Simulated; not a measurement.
Partial pair distribution functions of a relaxed model of amorphous Al$_{30}$O$_{48}$H$_{6}$, broadened by 0.06 Å; density 2.94 g/cm³. These are PBE, scalar-relativistic without spin-orbit coupling (plane waves to 420 eV, PAW) values and carry that method's errors.

The cell was made by melting and quenching with the CHGNet potential and then relaxed with DFT. O atoms were pushed apart under 1.9 Å during the dynamics, to hinder bonds among them. The hot cell started wider than the set density and was brought back towards it in steps. It is the lowest in DFT energy of 2 quenches. It is a model cell: composition and starting density were chosen by hand, and all elements were melted together. No dispersion term was used. A short ab initio anneal came between quench and relaxation. Its density started from a set value of 2.95 and ended at 2.94 g/cm³. The simulated quench (nominally 180 K/ps over its main leg) is rapid and tends to freeze in more defects than a deposited or slowly cooled glass has. Values belong to this one cell and scatter from quench to quench. The volume was free in the relaxation, at fixed shape. Stress components on the final sampling reach 1.7 GPa.

| r (Å) | g Al-O | g O-H | g Al-Al | g O-O |
|---|---|---|---|---|
| 0.75 | 0.00 | 0.01 | 0.00 | 0.00 |
| 0.85 | 0.00 | 1.08 | 0.00 | 0.00 |
| 0.95 | 0.00 | 8.66 | 0.00 | 0.00 |
| 1.05 | 0.00 | 5.32 | 0.00 | 0.00 |
| 1.15 | 0.00 | 0.27 | 0.00 | 0.00 |
| 1.25 | 0.00 | 0.00 | 0.00 | 0.00 |
| 1.35 | 0.00 | 0.00 | 0.00 | 0.00 |
| 1.45 | 0.00 | 0.03 | 0.00 | 0.00 |
| 1.55 | 0.02 | 0.44 | 0.00 | 0.00 |
| 1.65 | 1.03 | 0.67 | 0.00 | 0.00 |
| 1.75 | 6.42 | 0.56 | 0.00 | 0.00 |
| 1.85 | 7.14 | 0.28 | 0.00 | 0.00 |
| 1.95 | 4.08 | 0.80 | 0.00 | 0.00 |
| 2.05 | 1.17 | 0.28 | 0.00 | 0.00 |
| 2.15 | 0.19 | 0.01 | 0.00 | 0.00 |
| 2.25 | 0.10 | 0.15 | 0.00 | 0.06 |
| 2.35 | 0.07 | 0.98 | 0.00 | 0.45 |
| 2.45 | 0.05 | 0.84 | 0.01 | 0.99 |
| 2.55 | 0.12 | 0.79 | 0.23 | 1.70 |
| 2.65 | 0.15 | 1.52 | 0.84 | 2.22 |
| 2.75 | 0.19 | 1.74 | 1.30 | 2.78 |
| 2.85 | 0.27 | 1.27 | 1.32 | 2.89 |
| 2.95 | 0.25 | 0.93 | 2.01 | 2.13 |
| 3.05 | 0.25 | 0.75 | 2.68 | 1.61 |
| 3.15 | 0.51 | 0.93 | 3.11 | 1.33 |
| 3.25 | 0.70 | 1.29 | 2.66 | 1.05 |
| 3.35 | 0.87 | 1.19 | 1.94 | 0.79 |
| 3.45 | 0.81 | 1.04 | 1.26 | 0.59 |
| 3.55 | 0.97 | 1.63 | 0.82 | 0.70 |
| 3.65 | 1.36 | 1.59 | 0.46 | 0.54 |
| 3.75 | 1.44 | 1.24 | 0.51 | 0.58 |
| 3.85 | 1.27 | 1.10 | 0.32 | 0.75 |
| 3.95 | 1.27 | 0.92 | 0.28 | 0.60 |
| 4.05 | 1.43 | 1.07 | 0.24 | 0.54 |
| 4.15 | 1.67 | 0.85 | 0.32 | 0.58 |
| 4.25 | 1.58 | 1.07 | 0.56 | 0.61 |
| 4.35 | 1.64 | 1.02 | 0.85 | 0.65 |
| 4.45 | 1.36 | 1.12 | 0.91 | 0.81 |
| 4.55 | 1.16 | 1.01 | 1.01 | 1.01 |
| 4.65 | 1.09 | 0.70 | 0.96 | 1.26 |
| 4.75 | 0.92 | 0.65 | 1.06 | 1.01 |

Within 2.30 Å each Al has 4.63 O neighbours on average.
